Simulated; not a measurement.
Starting structure for Al on the (0001) surface of wurtzite GaN (2x2 N adatom at H3; a constructed slab, bottom: 3 H on 4 bottom sites), one in a cell of 36 Å², started at the site 'over Ga at depth 1.1 Å #2'.

Host crystal: wurtzite GaN, with a band gap (PBE, scalar-relativistic without spin-orbit coupling).

```xyz
45
Lattice="6.4370 0.0000 0.0000 -3.2185 5.5746 0.0000 0.0000 0.0000 32.5000" Properties=species:S:1:pos:R:3 pbc="T T T"
N      1.6121     0.9275    10.8285
N      4.8248     0.9275    10.8292
N     -0.0001     3.7197    10.8292
N      3.2187     3.7163    10.7556
Ga     0.0002     1.8580    11.4554
Ga     3.2182     1.9408    11.4180
Ga    -1.6810     4.6044    11.4180
Ga     1.6810     4.6040    11.4154
N      0.0000     1.8582    13.3981
N      3.2185     1.8582    13.3981
N     -1.6092     4.6455    13.3981
N      1.6092     4.6455    13.3981
Ga     1.6092     0.9291    14.0444
Ga     4.8277     0.9291    14.0444
Ga     0.0000     3.7164    14.0444
Ga     3.2185     3.7164    14.0444
N      1.6071     0.9303    16.0008
N      4.8298     0.9392    16.0161
N     -0.0077     3.7095    16.0161
N      3.2262     3.7119    16.0180
Ga     0.0161     1.8489    16.6822
Ga     3.2025     1.8494    16.6765
Ga    -1.6096     4.6637    16.6765
Ga     1.6094     4.6454    16.6389
N      0.0318     1.8398    18.6561
N      3.1861     1.8395    18.6527
N     -1.6092     4.6829    18.6527
N      1.6085     4.6459    18.5868
Ga     1.6093     0.9290    19.4998
Ga     4.8269     0.9419    19.2295
Ga    -0.0115     3.7107    19.2295
Ga     3.2293     3.7101    19.2277
N      1.6089     0.9293    21.6560
N      4.8272     0.9053    21.1726
N      0.0204     3.7287    21.1726
N      3.1979     3.7283    21.1712
Ga    -0.1821     1.9633    22.0922
Ga     3.3997     1.9632    22.0922
Ga    -1.6096     4.4360    22.0922
Ga     1.6094     4.6454    21.4523
H      1.5963     0.9365     9.8026
H      4.8405     0.9369     9.8033
H     -0.0004     3.7014     9.8033
N     -1.6099     2.7877    23.2309
Al     3.3997     1.9632    24.5909
```

Calculation: PBE (plane waves to 420 eV, PAW).

Model: 45-atom slab, 13.4 Å thick at the start with caps and adatoms under the adsorbate (thin: gaps and levels are the slab's own), 4x4x1 mesh, Fermi-Dirac 0.01 eV, dipole correction, 23 atoms held, the rest relaxed; no symmetry held; spin-polarised, no spin-orbit, no U, no dispersion correction. Held atoms (counted from 1): 1, 2, 3, 4, 5, 6, 7, 8, 9, 10, 11, 12, 13, 14, 15, 16, 17, 18, 19, 20, 41, 42, 43.

Question: Which atoms move most when this structure relaxes, how far, and what energy is gained?

Answer: the energy falls by 1.19 eV. The run ends with a moment of 0.1 μB a cell, a value that depends on the mesh. At the end it is bonded to N. In PBE it is, or lies within 0.03 eV of, the lowest of the starts that converged. Moves over a fifth of the largest (Å, atoms counted from 1):

```json
[
 {"atom": "Al45", "Δx": "1.40", "Δy": "0.81", "Δz": "0.50"},
 {"atom": "Ga40", "Δx": "0.00", "Δy": "0.00", "Δz": "0.34"}
]
```

Path of the relaxation:

| step | E − E_final (eV) |
|---|---|
| 1 | 1.193 |
| 3 | 0.331 |
| 4 | 0.174 |
| 6 | 0.044 |
| 8 | 0.006 |
| 10 | 0.001 |
| 11 | 0.000 |
| 13 | 0.000 |
